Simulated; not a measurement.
Data:

```
CELL_PARAMETERS angstrom
      4.55317     0.00000     0.00000
      0.00000     4.55317     0.00000
      0.00000     0.00000     2.81892
ATOMIC_POSITIONS crystal
  Cr 0.50000 0.50000 0.50000
  Cr 0.00000 0.00000 0.00000
  O  0.80427 0.19573 0.50000
  O  0.19573 0.80427 0.50000
  O  0.30427 0.30427 0.00000
  O  0.69573 0.69573 0.00000
```

Spin-polarised, with starting moments of sign Cr+ Cr+ O0 O0 O0 O0.

Level of theory: PBEsol, PAW, cutoff 420 eV, no spin-orbit coupling. Settings: 11×11×16 k-points, 0.05 eV Fermi–Dirac smearing.

### Question
Predict the largest site moment and pressure.

### Answer
The largest site moment is 1.72 μB and the pressure (mean of the normal stresses, compression positive) comes out as -8.8 GPa.

The cells carry an imposed strain or load. Stability against distortions was not tested. No Hubbard U is applied and the magnetic state is the run's own (CrO2 ferromagnetic); small cells can't hold the antiferromagnetic order that many such compounds have, so gaps and moments can be off. The cell was made from CrO$_{2}$ in the rutile structure (space group P4_2/mnm, No. 136; ferromagnetic) by this change: biaxial strain +3.66 %, plane normal [001], relaxed out of plane.
